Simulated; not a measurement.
For LaSi2 (I4₁/amd, No. 141), PBE (PAW) gives:

- lattice constant a: 4.333 Å
- c axis length: 13.905 Å

### Question
What does r²SCAN-D4 (PAW) give for the same quantities?

### Answer

- lattice constant a: 4.356 Å (grows by 0.5 %)
- lattice parameter c: 13.666 Å (decreases by 1.7 %)

Changes are worked out from the printed values.

Unless a cell is named, each level is at its own relaxed cell (PBE 21.75, r²SCAN-D4 21.61 Å³/atom).

The program's density-functional and Hartree–Fock values are scalar-relativistic unless marked +SOC, with PAW data made under PBE.
